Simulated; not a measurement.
**SnO: response to strain**

Base system: SnO (space group P4/nmm, No. 129; layered, stacked along the Cartesian z axis; relaxed with 0.1 eV smearing).

```cif
data_O2Sn2
_chemical_formula_sum 'Sn2 O2'
_space_group_name_H-M_alt 'P 1'
_space_group_IT_number 1
_cell_length_a 3.76851
_cell_length_b 3.76851
_cell_length_c 4.55708
_cell_angle_alpha 90.000
_cell_angle_beta 90.000
_cell_angle_gamma 90.000
loop_
_space_group_symop_operation_xyz
  'x, y, z'
loop_
_atom_site_label
_atom_site_type_symbol
_atom_site_fract_x
_atom_site_fract_y
_atom_site_fract_z
_atom_site_occupancy
Sn1 Sn 0.50000 0.00000 0.74617 1
Sn2 Sn 0.00000 0.50000 0.25383 1
O1 O 0.50000 0.50000 0.00000 1
O2 O 0.00000 0.00000 0.00000 1
```

Strains are applied to the cell and any free atomic positions relax.

Level of theory: plane-wave PAW DFT at the PBEsol-D3(BJ) level (unnamed code 420 eV), spin-orbit coupling left out.

Notes on the quantities. energy relative to the base: free energy F.

```csv
isotropic strain (%),energy relative to the base (meV/atom)
-3,26.9
-2.4,16.7
-1.8,9.1
-1.2,?
-0.6,1.0
0,0.0
```

**Question.** Fit ΔE = Aε² + Bε³ (ε in %) to the rows shown and predict the withheld row.

**Answer.** Least squares on the printed values gives A = 2.55 and B = -0.15 meV/atom (largest residual 0.1 meV/atom); this predicts 3.9 meV/atom, and the run gives 4.0 meV/atom, in agreement.

No phonon test of stability was made. All final runs are without spin polarisation.
